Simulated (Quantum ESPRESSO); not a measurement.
## Short convergence ladders for FeAl (P4mm, 2 atoms in the cell)

```
FeAl
1.0
    2.91873     0.00000     0.00000
    0.00000     2.91873     0.00000
    0.00000     0.00000     2.91873
Al Fe
1 1
Cartesian
  1.45937   1.45937   1.50937
  0.00000   0.00000   0.00000
```

Base method: LDA (PW92), PseudoDojo standard norm-conserving (LDA) pseudopotentials (plane waves; Quantum ESPRESSO).

Base settings: ecutwfc = 90 Ry; occupations = smearing; smearing = fd; degauss = 0.0073499 Ry; potentials = {Al: Al.upf, Fe: Fe.upf}; K_POINTS = automatic 5 5 5 0 0 0; conv_thr = 1e-11 Ry.

The count of work is k-points × plane waves × bands × iterations; it is no time. 

**The cutoff for other potential files**

Level: DFT, LDA (PZ), plane waves, PSlibrary PAW (LDA, semicore) pseudopotentials.

In this ladder: pseudopotentials = {Al: Al.pz-n-kjpaw_psl.1.0.0.UPF, Fe: Fe.pz-spn-kjpaw_psl.1.0.0.UPF}. Moved along: ecutrho.

The second cell is the first with its lattice scaled by 0.98.

The mesh stays at the base's, so the ladder's end is converged at best in this setting alone.

Only quantities that move along the ladder and can be compared are tabulated.

```tsv
ecutwfc	free energy less the last step's (meV/atom)	energy of the compressed cell less the first (meV/atom)	pressure (GPa)	largest difference of a force vector from the last step's (eV/Å)	count of work / last
36 Ry	3854.60	-101.49	-290.14	0.018	0.098
44 Ry	563.41	-77.57	-68.99	0.006	0.14
56 Ry	82.91	-57.20	-18.13	0.000	0.23
68 Ry	56.92	-57.05	-18.68	0.000	0.28
80 Ry	20.61	-57.09	-18.27	0.000	0.35
96 Ry	6.55	-57.18	-16.87	0.000	0.46
120 Ry	3.49	-57.20	-17.03	0.000	0.65
160 Ry	0.00	-57.18	-16.81	0.000	1.0
```

Coarsest ecutwfc that holds the free energy within 5 meV/atom: not settled: the last two steps still differ by 3.5 meV/atom, over half the tolerance, so the ladder does not show it.

Coarsest ecutwfc that holds the energy of the compressed cell less the first within 0.5 meV/atom of the last step, with all finer ones: 56 Ry, at 0.23 of the last step's count of work; the step before is off by 20 meV/atom.

Coarsest ecutwfc that holds the forces within 0.01 eV/Å of the last step, with all finer ones: 44 Ry, at 0.14 of the last step's count of work; the step before is off by 0.018 eV/Å.

At the lowest cutoff the pressure lies 273 GPa under the last step's, the usual sign of Pulay stress in an incomplete plane-wave basis.

**The cutoff for other potential files**

Level: DFT, LDA (PZ), plane waves, GBRV 1.5 ultrasoft (LDA) pseudopotentials.

In this ladder: pseudopotentials = {Al: al_lda_v1.uspp.F.UPF, Fe: fe_lda_v1.5.uspp.F.UPF}. Moved along: ecutrho.

The second cell is the first with its lattice scaled by 0.98.

The mesh stays at the base's, so the ladder's end is converged at best in this setting alone.

Only quantities that move along the ladder and can be compared are tabulated.

| ecutwfc | free energy less the last step's (meV/atom) | energy of the compressed cell less the first (meV/atom) | pressure (GPa) | largest difference of a force vector from the last step's (eV/Å) | count of work / last |
|---|---|---|---|---|---|
| 22 Ry | 3678.06 | -146.25 | -269.79 | 0.009 | 0.051 |
| 28 Ry | 324.12 | -61.98 | -51.43 | 0.001 | 0.10 |
| 35 Ry | 12.73 | -58.86 | -18.45 | 0.000 | 0.21 |
| 42 Ry | 7.45 | -58.86 | -17.23 | 0.000 | 0.28 |
| 50 Ry | 4.31 | -58.82 | -17.22 | 0.000 | 0.34 |
| 60 Ry | 3.54 | -58.80 | -17.16 | 0.000 | 0.49 |
| 75 Ry | 1.51 | -58.83 | -17.16 | 0.000 | 0.62 |
| 100 Ry | 0.00 | -58.83 | -17.22 | 0.000 | 1.0 |

State of the free energy at the end of the ladder: still drifting one way, by 3.5 meV/atom over the last two steps, so the last step is no safe reference.

Coarsest ecutwfc that holds the energy of the compressed cell less the first within 0.5 meV/atom of the last step, with all finer ones: 35 Ry, at 0.21 of the last step's count of work; the step before is off by 3.2 meV/atom.

Coarsest ecutwfc that holds the forces within 0.005 eV/Å of the last step, with all finer ones: 28 Ry, at 0.10 of the last step's count of work; the step before is off by 0.009 eV/Å.

At the lowest cutoff the pressure lies 253 GPa under the last step's, the usual sign of Pulay stress in an incomplete plane-wave basis.

**The relaxed cell against the cutoff**

On FeAl (Pm-3m, 2 atoms in the cell): atoms on their sites.

In this ladder: calculation = vc-relax; tprnfor = default; tstress = default.

The mesh stays at the base's, so the ladder's end is converged at best in this setting alone.

Only quantities that move along the ladder and can be compared are tabulated.

```tsv
ecutwfc	relaxed volume (Å³/atom)	relaxation steps
54 Ry	9.284	3
63 Ry	10.316	3
76 Ry	11.056	3
90 Ry	11.131	3
108 Ry	11.131	3
135 Ry	11.131	3
180 Ry	11.130	3
```

Coarsest ecutwfc that holds the relaxed volume within 0.022 Å³/atom of the last step, with all finer ones: 90 Ry; the step before is off by 0.074 Å³/atom.

At the lowest cutoff the cell relaxes to a volume 17 % smaller than at the highest.

On the base run: the starting cell has typed, rounded lattice constants, without a prior relaxation at this level. Its lattice was rescaled by up to half a per cent. One atom was moved a little off its site on purpose. Spin polarisation is off. Without a gap this mesh is coarse (it stands for a supercell whose shortest vector is 15 Å).

Left out of this page: 1 run of the series failed or unconverged.
